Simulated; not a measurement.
The parent structure is ZnSiP₂ in the chalcopyrite structure (space group I-42d, No. 122; a = 5.419 Å, c = 10.540 Å). Axes: x, y, z lie along a, b, c of the conventional cell.

Structures relaxed with PBE, scalar-relativistic without spin-orbit coupling.

Base:

Simulated powder pattern, Cu Kα1, λ = 1.54056 Å (kinematic, ideal powder, no thermal factors, no anomalous dispersion; the 8 strongest lines at most, above 2 %, up to 2θ = 90°):

| 2θ (°) | I/Imax (%) | hkl |
|---|---|---|
| 18.40 | 13 | (101) |
| 28.78 | 100 | (112) |
| 47.42 | 22 | (220) |
| 48.13 | 42 | (204) |
| 56.42 | 27 | (312) |
| 57.68 | 13 | (116) |
| 77.80 | 10 | (316) |
| 88.81 | 14 | (424) |

The change: tensile biaxial strain of 0.75 % in the plane normal to [001], as in epitaxy on a mismatched substrate; the out-of-plane cell vector and the atoms relax.

After the change:

Simulated powder pattern, Cu Kα1, λ = 1.54056 Å (kinematic, ideal powder, no thermal factors, no anomalous dispersion; the 8 strongest lines at most, above 2 %, up to 2θ = 90°):

| 2θ (°) | d (Å) | I/Imax (%) | hkl |
|---|---|---|---|
| 18.31 | 4.840 | 13 | (101) |
| 28.71 | 3.106 | 100 | (112) |
| 47.04 | 1.930 | 22 | (220) |
| 48.13 | 1.889 | 42 | (204) |
| 56.05 | 1.639 | 27 | (312) |
| 57.97 | 1.590 | 12 | (116) |
| 77.77 | 1.227 | 10 | (316) |
| 88.26 | 1.106 | 14 | (424) |

The indices refer to the base's conventional cell; one index is shown for lines that coincide.

No phonon test of stability was made.
